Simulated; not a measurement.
We consider CdCO₃ (R-3c, No. 167), described by r²SCAN+rVV10 (PAW).

Settings: plane-wave cutoff 560 eV, 8×8×8 k mesh, Fermi–Dirac smearing 0.01 eV, scalar-relativistic PAW data made under PBE.

Computed at the level's own relaxed cell.

### Question
Estimate the band gap, smallest direct gap on the k points sampled, lattice parameter a and c axis length that the calculation returns.

### Answer

- band gap = 3.49 eV
- smallest direct gap on the k points sampled = 4.40 eV
- lattice parameter a = 4.937 Å
- c axis length = 16.105 Å

Spin–orbit coupling is not included.

The computed numbers hold no vibrational or temperature effects.

Computing time: roughly 90 core-seconds.

The program is a first-principles code.
